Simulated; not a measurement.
Cell and atoms of molten Si₄₈N₆₀: The frame is taken from the liquid, at a set temperature of 3300 K (mean kinetic temperature of the stretch 3157 K), run with the CHGNet potential and a short-range wall. N atoms were pushed apart under 1.9 Å during the dynamics, to hinder bonds among them. The volume is set by the preparation, not predicted. It is a model cell: composition and starting density were chosen by hand, and all elements were melted together. Formal charges leave 12 electrons over. Levels lie close to the Fermi energy in this frame, and no moments were tried. The stretch lasted under a few ps.

```yaml
crystal:
  lattice:
    - [10.91452, 0.00000, 0.00000]
    - [0.00000, 10.91452, 0.00000]
    - [0.00000, 0.00000, 10.91452]
  atoms:
    - { symbol: Si, position: [0.23649, 0.86724, 0.87271] }
    - { symbol: Si, position: [0.33523, 0.73952, 0.37890] }
    - { symbol: Si, position: [0.55095, 0.28125, 0.93226] }
    - { symbol: Si, position: [0.51716, 0.31920, 0.67982] }
    - { symbol: Si, position: [0.98167, 0.81661, 0.04172] }
    - { symbol: Si, position: [0.22275, 0.94410, 0.65123] }
    - { symbol: Si, position: [0.24443, 0.01847, 0.19042] }
    - { symbol: Si, position: [0.14862, 0.44120, 0.81852] }
    - { symbol: Si, position: [0.14220, 0.42788, 0.30923] }
    - { symbol: Si, position: [0.02894, 0.34997, 0.60630] }
    - { symbol: Si, position: [0.51341, 0.48672, 0.13418] }
    - { symbol: Si, position: [0.86872, 0.01133, 0.42913] }
    - { symbol: Si, position: [0.32605, 0.16968, 0.89102] }
    - { symbol: Si, position: [0.35529, 0.60900, 0.23693] }
    - { symbol: Si, position: [0.38112, 0.62496, 0.94640] }
    - { symbol: Si, position: [0.85420, 0.64573, 0.84615] }
    - { symbol: Si, position: [0.70003, 0.48221, 0.33422] }
    - { symbol: Si, position: [0.53262, 0.85814, 0.88231] }
    - { symbol: Si, position: [0.81759, 0.03489, 0.73486] }
    - { symbol: Si, position: [0.69264, 0.64824, 0.14266] }
    - { symbol: Si, position: [0.51836, 0.06936, 0.80564] }
    - { symbol: Si, position: [0.09980, 0.75240, 0.23094] }
    - { symbol: Si, position: [0.10783, 0.23969, 0.08364] }
    - { symbol: Si, position: [0.92139, 0.51466, 0.09939] }
    - { symbol: Si, position: [0.28036, 0.43719, 0.51032] }
    - { symbol: Si, position: [0.08326, 0.90868, 0.45960] }
    - { symbol: Si, position: [0.68888, 0.81081, 0.60597] }
    - { symbol: Si, position: [0.39211, 0.44677, 0.77675] }
    - { symbol: Si, position: [0.92680, 0.45307, 0.38972] }
    - { symbol: Si, position: [0.39324, 0.05437, 0.44138] }
    - { symbol: Si, position: [0.55633, 0.68737, 0.38692] }
    - { symbol: Si, position: [0.36326, 0.28035, 0.24416] }
    - { symbol: Si, position: [0.66114, 0.02157, 0.53831] }
    - { symbol: Si, position: [0.00167, 0.65024, 0.59370] }
    - { symbol: Si, position: [0.42638, 0.69161, 0.66975] }
    - { symbol: Si, position: [0.45799, 0.33665, 0.45368] }
    - { symbol: Si, position: [0.70529, 0.88636, 0.97728] }
    - { symbol: Si, position: [0.08903, 0.11257, 0.80231] }
    - { symbol: Si, position: [0.65433, 0.52338, 0.92020] }
    - { symbol: Si, position: [0.72285, 0.95173, 0.19079] }
    - { symbol: Si, position: [0.84646, 0.10305, 0.99723] }
    - { symbol: Si, position: [0.51489, 0.97998, 0.30276] }
    - { symbol: Si, position: [0.19204, 0.18847, 0.53965] }
    - { symbol: Si, position: [0.76609, 0.29228, 0.46597] }
    - { symbol: Si, position: [0.97828, 0.06130, 0.23545] }
    - { symbol: Si, position: [0.66976, 0.26672, 0.17655] }
    - { symbol: Si, position: [0.05856, 0.81010, 0.77428] }
    - { symbol: Si, position: [0.84364, 0.71133, 0.42860] }
    - { symbol: N, position: [0.38880, 0.53833, 0.08648] }
    - { symbol: N, position: [0.90648, 0.34688, 0.50809] }
    - { symbol: N, position: [0.71038, 0.80748, 0.14778] }
    - { symbol: N, position: [0.50484, 0.30385, 0.16689] }
    - { symbol: N, position: [0.58577, 0.34744, 0.54778] }
    - { symbol: N, position: [0.48091, 0.55733, 0.72048] }
    - { symbol: N, position: [0.67575, 0.00166, 0.84942] }
    - { symbol: N, position: [0.34992, 0.42266, 0.37257] }
    - { symbol: N, position: [0.94793, 0.70429, 0.73952] }
    - { symbol: N, position: [0.27562, 0.05661, 0.53829] }
    - { symbol: N, position: [0.73040, 0.67824, 0.30743] }
    - { symbol: N, position: [0.36057, 0.82033, 0.93853] }
    - { symbol: N, position: [0.52494, 0.96315, 0.45218] }
    - { symbol: N, position: [0.62457, 0.40159, 0.01662] }
    - { symbol: N, position: [0.07382, 0.77466, 0.53578] }
    - { symbol: N, position: [0.84525, 0.99656, 0.25711] }
    - { symbol: N, position: [0.86547, 0.93740, 0.00359] }
    - { symbol: N, position: [0.90852, 0.10780, 0.83998] }
    - { symbol: N, position: [0.20578, 0.14861, 0.14795] }
    - { symbol: N, position: [0.20058, 0.78791, 0.73712] }
    - { symbol: N, position: [0.79616, 0.77485, 0.91369] }
    - { symbol: N, position: [0.01288, 0.04997, 0.41930] }
    - { symbol: N, position: [0.87989, 0.86157, 0.44111] }
    - { symbol: N, position: [0.78043, 0.50970, 0.78583] }
    - { symbol: N, position: [0.18592, 0.35912, 0.15908] }
    - { symbol: N, position: [0.98414, 0.48119, 0.24681] }
    - { symbol: N, position: [0.26782, 0.53928, 0.87883] }
    - { symbol: N, position: [0.56957, 0.51831, 0.28262] }
    - { symbol: N, position: [0.98676, 0.16234, 0.13060] }
    - { symbol: N, position: [0.02823, 0.50057, 0.94629] }
    - { symbol: N, position: [0.05487, 0.94984, 0.67057] }
    - { symbol: N, position: [0.39035, 0.29795, 0.85223] }
    - { symbol: N, position: [0.80167, 0.91567, 0.64415] }
    - { symbol: N, position: [0.57169, 0.79078, 0.72703] }
    - { symbol: N, position: [0.11125, 0.89430, 0.16601] }
    - { symbol: N, position: [0.46894, 0.76534, 0.27640] }
    - { symbol: N, position: [0.96279, 0.37463, 0.97127] }
    - { symbol: N, position: [0.13395, 0.32461, 0.43900] }
    - { symbol: N, position: [0.60521, 0.04477, 0.21304] }
    - { symbol: N, position: [0.20160, 0.62280, 0.27644] }
    - { symbol: N, position: [0.10166, 0.20888, 0.65814] }
    - { symbol: N, position: [0.38662, 0.35284, 0.59196] }
    - { symbol: N, position: [0.37932, 0.19108, 0.41068] }
    - { symbol: N, position: [0.76653, 0.55510, 0.04943] }
    - { symbol: N, position: [0.23297, 0.02938, 0.82977] }
    - { symbol: N, position: [0.44079, 0.12203, 0.96334] }
    - { symbol: N, position: [0.36640, 0.99692, 0.26531] }
    - { symbol: N, position: [0.17160, 0.23637, 0.91153] }
    - { symbol: N, position: [0.10740, 0.47906, 0.66902] }
    - { symbol: N, position: [0.71721, 0.68258, 0.53938] }
    - { symbol: N, position: [0.59214, 0.66379, 0.96915] }
    - { symbol: N, position: [0.60306, 0.19921, 0.75987] }
    - { symbol: N, position: [0.00926, 0.66440, 0.10857] }
    - { symbol: N, position: [0.78400, 0.12270, 0.50696] }
    - { symbol: N, position: [0.19792, 0.86369, 0.36606] }
    - { symbol: N, position: [0.92715, 0.57399, 0.47462] }
    - { symbol: N, position: [0.11197, 0.82566, 0.94351] }
    - { symbol: N, position: [0.69980, 0.20697, 0.04427] }
    - { symbol: N, position: [0.44074, 0.71193, 0.51469] }
    - { symbol: N, position: [0.74693, 0.29445, 0.29199] }
```

The numbers are results of PBE, scalar-relativistic without spin-orbit coupling (plane waves to 420 eV, PAW), not measurements. Sampling: the zone centre alone; Fermi-Dirac width 0.1 eV; no spin polarisation. One k-point is coarse where levels lie close to the Fermi energy, as here: forces can move by some tenths of an eV/Å on a denser mesh.

Problem. What static pressure (without the ions' kinetic part) does the frame have on this sampling and cutoff?

Solution. 0.39 GPa

Problem. What forces act on the atoms?

Solution. 
```tsv
atom	Fx	Fy	Fz
Si1	1.27	0.85	0.05
Si2	-1.74	3.48	3.50
Si3	0.07	-3.95	0.56
Si4	2.71	-2.31	2.28
Si5	0.63	0.81	-1.42
Si6	-1.73	-0.96	1.97
Si7	-2.73	-4.95	-0.26
Si8	-0.28	2.20	3.92
Si9	0.12	0.00	-4.36
Si10	2.02	-0.42	-0.69
Si11	6.11	-6.21	0.20
Si12	-2.63	-1.12	-1.00
Si13	-7.22	-0.78	-0.41
Si14	-0.93	-2.60	-2.25
Si15	0.70	2.32	0.30
Si16	-3.22	-1.61	-0.57
Si17	5.86	-0.86	2.36
Si18	-2.63	-2.28	-2.39
Si19	-2.66	-0.93	3.38
Si20	-0.69	4.78	0.24
Si21	2.21	-1.04	1.47
Si22	0.91	-2.11	1.14
Si23	1.14	4.11	-3.33
Si24	1.59	-0.30	-2.79
Si25	-3.72	2.44	1.51
Si26	-2.09	-2.29	0.93
Si27	-1.85	1.97	4.58
Si28	-1.99	0.55	1.95
Si29	-1.87	-0.34	-1.84
Si30	-1.02	-5.13	0.57
Si31	2.83	-0.23	0.96
Si32	-1.61	-0.09	-0.51
Si33	-1.89	-0.79	2.03
Si34	1.85	0.43	0.69
Si35	3.07	2.04	0.41
Si36	1.18	-2.39	-0.62
Si37	2.74	-0.83	-1.04
Si38	-1.20	0.89	-0.73
Si39	4.66	1.03	-2.19
Si40	-1.41	-0.99	-0.93
Si41	-0.90	1.15	0.21
Si42	-1.41	-4.30	-4.46
Si43	0.05	1.31	-3.41
Si44	-2.57	-1.41	-0.68
Si45	2.10	-2.71	2.27
Si46	-4.90	-2.01	-3.06
Si47	-3.74	1.33	-0.56
Si48	-3.50	0.06	-0.05
N49	-4.35	3.63	0.86
N50	-0.78	-0.97	0.30
N51	-0.97	0.84	-2.24
N52	-1.76	1.06	1.71
N53	5.55	-0.97	-5.41
N54	-1.05	-0.59	1.29
N55	1.58	0.48	0.54
N56	1.47	-0.41	-3.60
N57	2.00	-0.61	-1.93
N58	-1.96	-2.69	3.42
N59	-0.31	-2.96	1.12
N60	5.27	-3.22	0.96
N61	-0.52	1.94	1.42
N62	-3.96	1.39	-1.45
N63	-0.83	-3.31	0.50
N64	1.76	1.96	2.75
N65	0.41	2.98	2.56
N66	2.44	0.85	-0.31
N67	3.70	-1.09	1.01
N68	6.33	1.01	-1.41
N69	1.91	-3.29	-1.39
N70	4.25	1.56	-2.37
N71	0.70	-2.72	-0.52
N72	-1.62	2.25	3.54
N73	1.21	2.02	3.81
N74	-0.19	-1.91	1.67
N75	1.07	-1.62	-2.09
N76	-4.21	1.36	-1.79
N77	-3.79	0.57	-3.12
N78	-1.31	-4.33	-1.46
N79	0.97	2.75	1.55
N80	2.39	5.78	-2.17
N81	0.01	0.41	-0.05
N82	-2.03	-0.10	-0.21
N83	-1.55	2.12	-1.02
N84	-1.01	0.39	0.76
N85	1.31	4.17	2.76
N86	1.30	-0.21	3.06
N87	2.65	1.38	-1.42
N88	0.15	1.36	-0.02
N89	-1.55	0.74	1.61
N90	-4.08	-0.94	2.43
N91	1.81	9.54	-3.64
N92	4.50	-0.62	1.81
N93	0.49	0.41	-1.56
N94	5.89	-1.73	1.03
N95	2.85	0.29	3.46
N96	-2.07	-0.82	0.24
N97	-2.07	-1.01	-0.92
N98	0.28	-0.91	-2.77
N99	-3.59	-0.94	0.32
N100	-1.49	2.86	0.22
N101	-0.76	3.67	1.51
N102	-1.10	1.61	-0.84
N103	2.82	-2.12	-0.91
N104	0.76	5.44	2.08
N105	-5.38	-0.49	-2.01
N106	3.70	-3.50	-3.75
N107	-0.86	-0.24	-4.04
N108	1.97	1.68	6.17
```
(forces in eV/Å)
